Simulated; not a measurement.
System: GaSe (P-6m2, No. 187). Method: LDA (plane waves, PAW).

Settings: plane-wave cutoff 500 eV, 12×12×4 k mesh (along the axes of the cell as run), gaussian smearing 0.02 eV, scalar-relativistic PAW data made under PBE.

Cell (relaxed at this level):

Space group P-6m2 (No. 187); a = 3.714 Å, b = 3.714 Å, c = 15.630 Å, α = 90.00°, β = 90.00°, γ = 120.00°

```json
[
 {"atom": "Ga", "site": "2g", "symmetry": "3m.", "x": "0.0000", "y": "0.0000", "z": "0.0769"},
 {"atom": "Ga", "site": "2i", "symmetry": "3m.", "x": "0.6667", "y": "0.3333", "z": "0.4231"},
 {"atom": "Se", "site": "2i", "symmetry": "3m.", "x": "0.6667", "y": "0.3333", "z": "0.1512"},
 {"atom": "Se", "site": "2h", "symmetry": "3m.", "x": "0.3333", "y": "0.6667", "z": "0.3488"}
]
```

### Question
Give the computed band gap.

### Answer

- band gap = 0.78 eV (on the SCF k mesh)

Spin–orbit coupling is not included.

The computed numbers hold no vibrational or temperature effects.
